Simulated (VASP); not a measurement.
# GaAs: energy against the displacement of an atom

GaAs (zinc blende, F-43m, 22.018 Å³/atom and stress up to 0.20 GPa in the relaxed cell, cube axes along x, y and z) under a displacement u of the As atom at (1.401, 1.401, 1.401) Å, one of 2 in the cell, and of all its periodic images, along (0, 0, 1). LDA in VASP (plane waves, PAW), 480 eV, 10×10×10 Γ-centred mesh, Gaussian smearing 0.05 eV; the cell and the other atoms are held.

Here q stands for square of the displacement and y for E less E0.

```
square of the displacement (Å²)  E less E0 (meV/cell)
-------------------------------  --------------------
0.0000                                            0.0
0.0004                                            1.9
0.0016                                            7.7
0.0049                                           23.7
0.0324                                              ?
```

The 4 complete rows are fitted with a straight line, y against q. Means: q 0.0017250, y 8.32. About the means, the sum of products is 0.071767 and the sum of squares of q is 1.4827e-5; the slope is their ratio. Least squares gives y = -0.02 + 4840·q. Residuals (row less fit): 0.02, -0.02, -0.02, 0.00; standard error 0.02 (degrees of freedom: 2). By symmetry the energy is the same for u and −u. Twice the slope is the force constant of this zone-centre displacement, 9.68 ± 0.01 eV/Å².

**Question.** What does the fit predict for y at q = 0.0324, and how far is the calculated value from it?

**Answer.** y = -0.02 + 4840 × 0.0324 = 156.80 meV/cell. The calculation gives 154.9 meV/cell, 1.90 meV/cell below the prediction (1.2 % of the range of y in the table). The row lies outside the fitted rows, so this is an extrapolation. The scatter of the fitted rows lies at the last printed digit.

A polynomial of degree 2 through the 6 other runs of the series gives 154.9 there, so most of the miss is curvature that the fit leaves out. Rows are the converged runs of the series near zero and its far end, less any whose ions stayed unrelaxed beside relaxed ones; series whose fitted rows scatter by over a few per cent of the range, as at a crossing or softening among them, aren't shown in this form. Most that stay on the fit to the last digits aren't either.
